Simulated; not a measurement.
**Amorphous Si30N40H6**

Preparation: random packing, a CHGNet melt and quench, and a DFT relaxation. N atoms were pushed apart under 1.9 Å during the dynamics, to hinder bonds among them. The hot cell started wider than the set density and was brought back towards it in steps. It is the lowest in DFT energy of 2 quenches. It is a model cell: composition and starting density were chosen by hand, and all elements were melted together. No dispersion term was used.

Methods: PBE, scalar-relativistic without spin-orbit coupling; r2SCAN, scalar-relativistic without spin-orbit coupling; HSE06, scalar-relativistic without spin-orbit coupling. Geometry, pressure, stress and energy are those of the PBE run. Its sampling: a 2×2×2 Γ-centred mesh; Fermi-Dirac width 0.02 eV; no spin polarisation. Other functionals are single points at the zone centre (r2SCAN at 500 eV; exact exchange cut at the cell's faces), free to take moments where seeds were set. The usual formal charges leave 6 electrons over, so the level spacing at the Fermi energy parts defect or band states and needn't be the band gap. At PBE the levels at the filled edge of the gap are localised (band-tail or defect states), and the nearest spread-out levels lie 2.5 eV apart at the zone centre.

```json
{
 "number_of_atoms_in_the_cell": "76",
 "Density (held, not predicted)": "2.85 g/cm^3",
 "volume_per_atom": "10.79 Å^3",
 "Pressure on a 2×2×2 Γ-centred mesh": "-0.40 GPa",
 "Largest force and stress component on that mesh (the relaxation ran on the zone centre alone)": "0.10 eV/Å and 7.1 GPa",
 "Energy relative to beta Si3N4 + H2 gas (lowest mix at this level among the phases computed, not always the ambient ones)": "32.7 kJ/mol of atoms",
 "Level spacing at the Fermi energy on a 2×2×2 Γ-centred mesh (PBE)": "2.13 eV",
 "Level spacing at the Fermi energy at the zone centre (PBE)": "2.22 eV",
 "Level spacing at the Fermi energy at the zone centre (r2SCAN)": "2.59 eV",
 "Level spacing at the Fermi energy at the zone centre (HSE06)": "3.27 eV"
}
```

Neighbours within Si-Si 2.60 Å, Si-N 2.32 Å, Si-H 1.70 Å, N-N 1.70 Å, N-H 1.26 Å, H-H 0.90 Å count as bonded. Two cations that share two anions don't count as bonded, nor two that share one unless they lie closer than Si-Si 2.38 Å.

```json
{
  "Mean coordination of Si by anions": "3.97 (2 with 3, 27 with 4, 1 with 5); 4 close contacts or bonds to cations besides",
  "Mean coordination of N": "3.12 (35 with 3, 5 with 4)",
  "Mean coordination of H": "1.00 (6 with 1)",
  "Mean Si-N bond": "1.791 Å (spread 0.101 Å, 119 counted)",
  "Mean N-H bond": "1.025 Å (spread 0.013 Å, 6 counted)"
}
```

Its density started from a set value of 2.85 g/cm³. The quench (nominally 500 K/ps over its main leg) was far faster than any real one, so the model tends to hold more defects than a real film. One small periodic cell is one sample of the glass; other quenches scatter about these values. The volume was held where the preparation left it, at a PBE pressure of -0.4 GPa (tension). Stress components on the final sampling reach 7.1 GPa.
